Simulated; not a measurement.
# fcc Al (1 1 0) on Ge0.875Sn0.125, ordered (1 1 0) (film strained to the substrate, started from cuts of the bulks and a machine-learned relaxation)

A periodic stack without vacuum, fcc Al (1 1 0) on Ge0.875Sn0.125, ordered (1 1 0) (film strained to the substrate, started from cuts of the bulks and a machine-learned relaxation): substrate slab Ge25Sn3, film Al32, surface cells [[0, 1], [-1, 0]] and [[2, 0], [0, 2]], film strained by +2.9 and +2.9 %, outermost planes Ge/Ge and Al/Al as cut, which need not be the usual terminations and can put a slab off its formula.

The start was prepared with a machine-learned potential, and the result is one local minimum, with the in-plane cell held and forces under 0.04 eV/Å; the film can end far from its bulk form.

The numbers are results of PBE (plane waves to 420 eV, PAW), not measurements. Scalar-relativistic, without spin–orbit coupling; the runs are not spin-polarised. Its k-point mesh 3×5×1, Fermi–Dirac width 0.05 eV.

The interface area is 48.9 Å² and the period is 26.36 Å. The gaps between the outermost planes at the two interfaces is 2.10 and 1.88 Å and the Al–Ge contacts across the interfaces within 1.22 times the sum of covalent radii is 9, mean 2.61 Å.

```xyz
60
Lattice="8.3182 -0.0026 -0.1239 -0.0020 5.8767 -0.2622 1.6843 -0.2003 26.3711" Properties=species:S:1:pos:R:3 pbc="T T T"
Ge     7.2364     0.9783     0.8202
Ge     3.0988     0.6264     1.0859
Ge     4.9724     2.3303     0.6892
Ge     1.1562     2.2562     0.8520
Sn     7.2820     5.2442     2.7135
Ge     3.1453     5.1818     2.9244
Ge     3.1591     1.0032     5.0345
Ge     7.3195     0.9484     5.0978
Ge     1.0532     2.3935     5.0399
Ge     5.2600     2.3887     4.9749
Ge     1.1292     3.7239     2.9003
Ge     5.1345     3.6954     2.8226
Sn     3.1855     5.4320     6.9785
Ge     7.3456     5.4132     6.9166
Ge     7.3770     1.1344     9.1305
Ge     3.2215     1.1865     9.3151
Ge     5.3098     2.5754     9.1168
Ge     1.1220     2.5746     9.1759
Ge     5.3378     3.9045     6.9839
Ge     1.0336     3.9043     7.0502
Sn     7.4060     5.6217    11.1286
Ge     3.2468     5.5925    11.0932
Ge     3.2998     1.2008    13.3863
Ge     7.4654     1.4582    13.4291
Ge     9.6341     2.7865    13.1614
Ge     5.2942     2.7943    13.2521
Ge     1.2415     4.1057    11.1590
Ge     5.2421     4.0993    11.1134
Al     8.4277     2.2425    16.6714
Al     8.4235     5.1686    16.5885
Al     4.2654     2.2430    16.7678
Al     4.2463     5.1847    16.6944
Al     2.1320     3.7455    15.5115
Al     2.2155     0.6570    15.6449
Al     6.2356     3.7490    15.4454
Al     6.3580     0.6512    15.5940
Al     8.4663     5.2901    19.3893
Al     8.4801     2.3677    19.5045
Al     4.3091     5.2943    19.4632
Al     4.3252     2.3619    19.5856
Al     2.2271     0.8451    18.3765
Al     2.1862     3.7726    18.2498
Al     6.4128     0.8495    18.3078
Al     6.3535     3.7722    18.1770
Al     8.5055     2.4467    22.2716
Al     8.5341     5.3966    22.1347
Al     4.3495     2.4520    22.3789
Al     4.3585     5.3980    22.1894
Al     2.2721     3.8806    20.9897
Al     2.2441     0.9462    21.1272
Al     6.4337     3.8923    20.9109
Al     6.4022     0.9429    21.0653
Al     8.5702     5.3304    24.8167
Al     8.5021     2.5755    25.0570
Al     4.3992     5.3724    24.8887
Al     4.4256     2.6144    25.1947
Al     2.3003     1.0500    23.9324
Al     2.3009     3.9308    23.7904
Al     6.4400     1.0405    23.8537
Al     6.4475     3.9683    23.6895
```
